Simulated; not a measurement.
Structure of amorphous Ta20O54 on rock-salt TiN (001) (periodic cell): The first 72 atoms are the crystal; the cell repeats, so the film has two interfaces. The lateral cell is the crystal's; the film's thickness and make-up were set by hand, and it can trade atoms with the crystal's faces. No test for moments was run.

The film was packed at random, melted and quenched by ab initio MD while the crystal's atoms were held, annealed with the faces free, and all was then relaxed with DFT. The hot cell started wider than the set density and was brought back towards it in steps. It is a model cell: composition and starting density were chosen by hand. No dispersion term was used.

```yaml
crystal:
  lattice:
    - [9.00900, 0.00000, 0.00000]
    - [0.00000, 9.00900, 0.00000]
    - [0.00000, 0.00000, 21.92843]
  atoms:
    - { symbol: N, position: [0.13279, 0.19217, 0.03765] }
    - { symbol: N, position: [0.13660, 0.52363, 0.03394] }
    - { symbol: N, position: [0.13604, 0.86381, 0.03611] }
    - { symbol: N, position: [0.47265, 0.19362, 0.03374] }
    - { symbol: N, position: [0.47295, 0.52895, 0.03929] }
    - { symbol: N, position: [0.47408, 0.86003, 0.03626] }
    - { symbol: N, position: [0.80337, 0.19156, 0.03782] }
    - { symbol: N, position: [0.80277, 0.52634, 0.03667] }
    - { symbol: N, position: [0.80400, 0.86227, 0.03487] }
    - { symbol: N, position: [0.96798, 0.02901, 0.13149] }
    - { symbol: N, position: [0.96859, 0.36345, 0.13038] }
    - { symbol: N, position: [0.96981, 0.69622, 0.12896] }
    - { symbol: N, position: [0.30282, 0.02949, 0.12996] }
    - { symbol: N, position: [0.30175, 0.36542, 0.13205] }
    - { symbol: N, position: [0.30207, 0.69539, 0.13044] }
    - { symbol: N, position: [0.63628, 0.02961, 0.13111] }
    - { symbol: N, position: [0.63427, 0.36343, 0.13212] }
    - { symbol: N, position: [0.63549, 0.69680, 0.13064] }
    - { symbol: N, position: [0.13432, 0.20002, 0.23053] }
    - { symbol: N, position: [0.13309, 0.53295, 0.22992] }
    - { symbol: N, position: [0.13484, 0.86468, 0.22940] }
    - { symbol: N, position: [0.46706, 0.20029, 0.23104] }
    - { symbol: N, position: [0.46638, 0.53415, 0.23139] }
    - { symbol: N, position: [0.46759, 0.86656, 0.22934] }
    - { symbol: N, position: [0.80028, 0.19992, 0.23102] }
    - { symbol: N, position: [0.80018, 0.53248, 0.23025] }
    - { symbol: N, position: [0.80016, 0.86585, 0.23125] }
    - { symbol: N, position: [0.96939, 0.03386, 0.32449] }
    - { symbol: N, position: [0.96487, 0.36381, 0.32519] }
    - { symbol: N, position: [0.96462, 0.70114, 0.32317] }
    - { symbol: N, position: [0.30037, 0.03599, 0.32286] }
    - { symbol: N, position: [0.30003, 0.36967, 0.32462] }
    - { symbol: N, position: [0.29704, 0.70441, 0.32436] }
    - { symbol: N, position: [0.63253, 0.04154, 0.32746] }
    - { symbol: N, position: [0.62731, 0.36960, 0.32513] }
    - { symbol: N, position: [0.63288, 0.70150, 0.32478] }
    - { symbol: Ti, position: [0.97055, 0.02917, 0.04196] }
    - { symbol: Ti, position: [0.96374, 0.35315, 0.03376] }
    - { symbol: Ti, position: [0.96812, 0.70233, 0.03032] }
    - { symbol: Ti, position: [0.29757, 0.02376, 0.02836] }
    - { symbol: Ti, position: [0.30176, 0.35674, 0.03862] }
    - { symbol: Ti, position: [0.31350, 0.69875, 0.03239] }
    - { symbol: Ti, position: [0.64208, 0.02334, 0.04047] }
    - { symbol: Ti, position: [0.63666, 0.36476, 0.03755] }
    - { symbol: Ti, position: [0.63754, 0.69190, 0.02305] }
    - { symbol: Ti, position: [0.13736, 0.19660, 0.13403] }
    - { symbol: Ti, position: [0.13358, 0.52967, 0.13137] }
    - { symbol: Ti, position: [0.13801, 0.86141, 0.13332] }
    - { symbol: Ti, position: [0.46547, 0.19713, 0.13295] }
    - { symbol: Ti, position: [0.47084, 0.53328, 0.13269] }
    - { symbol: Ti, position: [0.46864, 0.86139, 0.13401] }
    - { symbol: Ti, position: [0.80260, 0.20091, 0.13507] }
    - { symbol: Ti, position: [0.80065, 0.53190, 0.13252] }
    - { symbol: Ti, position: [0.80135, 0.85660, 0.13379] }
    - { symbol: Ti, position: [0.96945, 0.03114, 0.22771] }
    - { symbol: Ti, position: [0.96734, 0.36693, 0.22835] }
    - { symbol: Ti, position: [0.96534, 0.69801, 0.22724] }
    - { symbol: Ti, position: [0.30112, 0.03344, 0.22819] }
    - { symbol: Ti, position: [0.30136, 0.36795, 0.22738] }
    - { symbol: Ti, position: [0.30200, 0.69840, 0.22821] }
    - { symbol: Ti, position: [0.63364, 0.03330, 0.22827] }
    - { symbol: Ti, position: [0.63084, 0.36971, 0.22866] }
    - { symbol: Ti, position: [0.63285, 0.69804, 0.22907] }
    - { symbol: Ti, position: [0.13861, 0.19688, 0.32540] }
    - { symbol: Ti, position: [0.13171, 0.53402, 0.32924] }
    - { symbol: Ti, position: [0.13395, 0.86638, 0.32392] }
    - { symbol: Ti, position: [0.46041, 0.21167, 0.32621] }
    - { symbol: Ti, position: [0.46200, 0.54000, 0.33978] }
    - { symbol: Ti, position: [0.46763, 0.87120, 0.32308] }
    - { symbol: Ti, position: [0.80125, 0.20171, 0.32312] }
    - { symbol: Ti, position: [0.79043, 0.53791, 0.32806] }
    - { symbol: Ti, position: [0.80430, 0.86283, 0.32697] }
    - { symbol: Ta, position: [0.69916, 0.96613, 0.83055] }
    - { symbol: Ta, position: [0.32043, 0.86692, 0.80303] }
    - { symbol: Ta, position: [0.62356, 0.04745, 0.43607] }
    - { symbol: Ta, position: [0.98989, 0.03358, 0.59945] }
    - { symbol: Ta, position: [0.85924, 0.72471, 0.70035] }
    - { symbol: Ta, position: [0.99847, 0.75134, 0.83586] }
    - { symbol: Ta, position: [0.05179, 0.11436, 0.76072] }
    - { symbol: Ta, position: [0.55856, 0.29902, 0.77761] }
    - { symbol: Ta, position: [0.18504, 0.56161, 0.58676] }
    - { symbol: Ta, position: [0.60634, 0.18845, 0.60938] }
    - { symbol: Ta, position: [0.37631, 0.90740, 0.58509] }
    - { symbol: Ta, position: [0.46462, 0.19914, 0.92615] }
    - { symbol: Ta, position: [0.95272, 0.38565, 0.43813] }
    - { symbol: Ta, position: [0.77752, 0.49050, 0.90801] }
    - { symbol: Ta, position: [0.33036, 0.75304, 0.45837] }
    - { symbol: Ta, position: [0.28710, 0.20326, 0.49829] }
    - { symbol: Ta, position: [0.20377, 0.49532, 0.74918] }
    - { symbol: Ta, position: [0.15964, 0.52315, 0.93100] }
    - { symbol: Ta, position: [0.99085, 0.00850, 0.45038] }
    - { symbol: Ta, position: [0.78267, 0.52806, 0.57611] }
    - { symbol: O, position: [0.53477, 0.97731, 0.63282] }
    - { symbol: O, position: [0.62895, 0.05972, 0.51719] }
    - { symbol: O, position: [0.11126, 0.51030, 0.41442] }
    - { symbol: O, position: [0.18207, 0.67723, 0.51112] }
    - { symbol: O, position: [0.45001, 0.19515, 0.43064] }
    - { symbol: O, position: [0.13411, 0.87238, 0.41717] }
    - { symbol: O, position: [0.18523, 0.84179, 0.86647] }
    - { symbol: O, position: [0.80486, 0.91081, 0.41859] }
    - { symbol: O, position: [0.40567, 0.43709, 0.76155] }
    - { symbol: O, position: [0.82675, 0.18686, 0.42486] }
    - { symbol: O, position: [0.29570, 0.35720, 0.94577] }
    - { symbol: O, position: [0.62718, 0.06388, 0.90667] }
    - { symbol: O, position: [0.51212, 0.84826, 0.83532] }
    - { symbol: O, position: [0.66500, 0.65240, 0.94026] }
    - { symbol: O, position: [0.58920, 0.08942, 0.77616] }
    - { symbol: O, position: [0.89774, 0.87592, 0.64428] }
    - { symbol: O, position: [0.03287, 0.88308, 0.76715] }
    - { symbol: O, position: [0.00685, 0.61112, 0.74272] }
    - { symbol: O, position: [0.21006, 0.45359, 0.66564] }
    - { symbol: O, position: [0.86889, 0.88280, 0.87549] }
    - { symbol: O, position: [0.95626, 0.38523, 0.93986] }
    - { symbol: O, position: [0.29218, 0.70305, 0.75351] }
    - { symbol: O, position: [0.98857, 0.60051, 0.61085] }
    - { symbol: O, position: [0.12185, 0.19638, 0.41990] }
    - { symbol: O, position: [0.26541, 0.04953, 0.76757] }
    - { symbol: O, position: [0.01754, 0.14227, 0.67970] }
    - { symbol: O, position: [0.45839, 0.76583, 0.52427] }
    - { symbol: O, position: [0.19058, 0.97388, 0.61682] }
    - { symbol: O, position: [0.31098, 0.71131, 0.61830] }
    - { symbol: O, position: [0.80097, 0.50915, 0.41379] }
    - { symbol: O, position: [0.11477, 0.31358, 0.77784] }
    - { symbol: O, position: [0.94801, 0.91491, 0.52388] }
    - { symbol: O, position: [0.62760, 0.37766, 0.56905] }
    - { symbol: O, position: [0.30327, 0.66593, 0.94807] }
    - { symbol: O, position: [0.86711, 0.10770, 0.80161] }
    - { symbol: O, position: [0.98936, 0.66863, 0.94122] }
    - { symbol: O, position: [0.07529, 0.15121, 0.52477] }
    - { symbol: O, position: [0.92629, 0.41989, 0.52078] }
    - { symbol: O, position: [0.14828, 0.55538, 0.84554] }
    - { symbol: O, position: [0.42425, 0.58358, 0.42128] }
    - { symbol: O, position: [0.81169, 0.15418, 0.60125] }
    - { symbol: O, position: [0.69040, 0.38341, 0.83243] }
    - { symbol: O, position: [0.59744, 0.27436, 0.68765] }
    - { symbol: O, position: [0.85130, 0.59403, 0.84098] }
    - { symbol: O, position: [0.72817, 0.59622, 0.66133] }
    - { symbol: O, position: [0.39868, 0.17012, 0.57120] }
    - { symbol: O, position: [0.62440, 0.35332, 0.94637] }
    - { symbol: O, position: [0.25188, 0.39574, 0.53195] }
    - { symbol: O, position: [0.48709, 0.88884, 0.41528] }
    - { symbol: O, position: [0.72973, 0.67290, 0.53006] }
    - { symbol: O, position: [0.42365, 0.24155, 0.84577] }
    - { symbol: O, position: [0.32387, 0.04795, 0.94500] }
    - { symbol: O, position: [0.29907, 0.97804, 0.50194] }
    - { symbol: O, position: [0.74967, 0.81342, 0.76303] }
```

These are PBE, scalar-relativistic without spin-orbit coupling (plane waves to 420 eV, PAW) values and carry that method's errors. Sampling: a 3×3×1 Γ-centred mesh; Fermi-Dirac width 0.1 eV; no spin polarisation. On the 2D mesh stress components reach 2.7 GPa and force components 0.09 eV/Å. The crystal spans z = 0.5 to 7.5 Å (c = 21.9 Å).

Cooling (nominally 340 K/ps over its main leg) ran many orders faster than in experiment, which tends to leave more defects and strain. One small periodic cell is one sample of the glass; other quenches scatter about these values.

log10 of the states by slice (weights in the atoms' Voronoi cells, binned by the atoms' height, so slices without atoms are blank; states per eV and 1 Å slice, plus 0.01; Gaussian width 0.15 eV), x = z in Å, y = E - EF in eV:

```
|9090690907666755767670|
|9090690907766755666670|
|9090580907666644545560|
|9080580906544422323450|
|8080580806432200113350|
|8080580805331100112350|
|8080580805220000002240|
|7080470704110000001130|
|7070470703010000001130|
|7080470704110000001140|
|6070470603010000001130|
|7070470704020000001140|
|6060360604010000001140|
|5060260502021000000020|
|5050150503164432553330|
|7060160605386664776560|
|7060260707487766777670|
|8070370808487876878780|
|8070370808487876878780|
|8080480908487875878780|
|9080480908487876878780|
|9080480908587876878780|
|9080480908587776877780|
|9090590908587776877780|
|9090490908587776877780|
|9090590908587776877780|
|9090590908587776877780|
|9090590908587776877780|
|8090490809587776877780|
|8090490808587876877780|
|8090480808587876877780|
```
Scale: ten equal steps from -2.000 (start of '0') to 1.427 (end of '9'), in the order '0123456789'; x runs from 0.498 to 21.4, y from -6.00 (bottom) to 1.50 (top).

The crystal has no gap. Summed from the Fermi level, the states in the middle of the film pass 0.03 per atom as follows. Filled states set in 2.2 eV below the Fermi level and empty ones 1.1 eV above. These are onsets in a thin model, which defect states and tails from the crystal can set; they aren't measured barriers. Semilocal gaps of insulators fall short by up to several eV, and these onsets with them.
